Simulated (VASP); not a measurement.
# CdI2: energy against strain

CdI2 (1T layered, P-3m1, 35.257 Å³/atom and stress up to 0.26 GPa in the relaxed cell, c along z) under a strain ε along c (axis z), the other axes held. PBEsol in VASP (plane waves, PAW), 480 eV, 8×8×6 Γ-centred mesh, Gaussian smearing 0.05 eV; ions are relaxed, or left where forces stay under 0.02 eV/Å, within the symmetry of each cell.

Here s stands for strain and y for E less E0.

```
strain (%)  E less E0 (meV/atom)
----------  --------------------
-1.50                       1.20
-1.00                       0.70
-0.50                       0.31
0.00                        0.00
0.50                       -0.23
1.00                       -0.39
1.50                       -0.48
3.00                           ?
```

Fit y against s with a parabola, and predict the withheld value at s = 3.00.

Least squares gives y = -0.001 - 0.5543·s + 0.1600·s². Residuals (row less fit): 0.010, -0.013, -0.006, 0.001, 0.008, 0.005, -0.008; standard error 0.011 (degrees of freedom: 4). Twice the quadratic coefficient over the volume, 2 × 0.1600 meV × 10⁴ × 0.1602 / 35.257 Å³, is the elastic constant C33 = 14.5 ± 0.4 GPa (± standard error of the fit, which holds the terms cut off). At the withheld row, y = -0.001 - 0.5543 × 3.0 + 0.1600 × 3.0² = -0.224 meV/atom. The calculation gives -0.42 meV/atom, 0.196 meV/atom below the prediction (11.7 % of the range of y in the table). The row lies outside the fitted rows, so this is an extrapolation. From the scatter of the fitted rows alone, a prediction at this place has a standard error of 0.041 meV/atom, so the miss is 4.8 times that.

A polynomial of degree 3 through the 12 other runs of the series gives -0.44 there, so most of the miss is curvature that the fit leaves out. Spin-orbit coupling is left out, which can shift these values for the heavy elements here. For CdI2: without a dispersion term in the relaxation, distances and binding between the weakly bound layers, chains or molecules are unreliable, and so is what depends on them. Rows are the converged runs of the series near zero and its far end, less any whose ions stayed unrelaxed beside relaxed ones; series whose fitted rows scatter by over a few per cent of the range, as at a crossing or softening among them, aren't shown in this form. Most that stay on the fit to the last digits aren't either.
